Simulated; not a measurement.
Consider Pd in the fcc (Cu type) structure (space group Fm-3m, No. 225; a = 3.945 Å; relaxed with 0.1 eV smearing). Axes: x, y, z lie along the cube axes.

Method: PBE, PAW, cutoff 420 eV, no SOC.

It is then changed as follows: the cell is stretched by 1.00 % along z with no lateral relaxation, atoms relaxed at fixed cell.

Predict the stress tensor and what it implies for the stiffness.

Stress of the strained cell less that of the base (GPa, compression positive):
```
   -1.4     0.0     0.0
    0.0    -1.4     0.0
    0.0     0.0    -2.0
```

Then −Δσ_ii/ε with ε = 0.0100 gives relaxed-ion elastic constants: C33 ≈ 196 GPa, C13 ≈ 143 GPa and C23 ≈ 143 GPa.

Stability against distortions was not tested. The final runs are not spin-polarised.
